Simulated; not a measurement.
Band offset of AlP/ZnSe (110) on AlP by the potential line-up, from a (110) superlattice of 7 layers of AlP and 7 of ZnSe (both in the zinc blende type), in-plane lattice that of AlP; the cell holds Al7P7Zn7Se7. Offsets are the edge of ZnSe less that of AlP.

Values marked by level come from PBE (plane waves to 420 eV, PAW); HSE06 (plane waves to 420 eV, PAW). Geometries and values that name no level are of the first. No spin–orbit coupling; PBE gaps are too small against experiment. Its k-point mesh 6×5×1, Fermi–Dirac width 0.01 eV. HSE06 ran on meshes of its own (4×3×1, 5×4×5); its edges and gaps are taken over the mesh and over extra points off it, mostly where PBE has its edges.

| quantity (eV) | AlP | ZnSe |
|---|---|---|
| valence edge over the bulk's mean potential (HSE06) | 2.187 | 1.319 |
| conduction edge over the same (HSE06) | 4.504 | 3.538 |

In the superlattice the mean electrostatic potential energy in ZnSe lies +0.932 eV against that in AlP (PBE).

Work out the offsets.

Valence: 1.319 − (2.187) + (+0.932) = +0.06 eV. Conduction: 3.538 − (4.504) + (+0.932) = -0.03 eV.
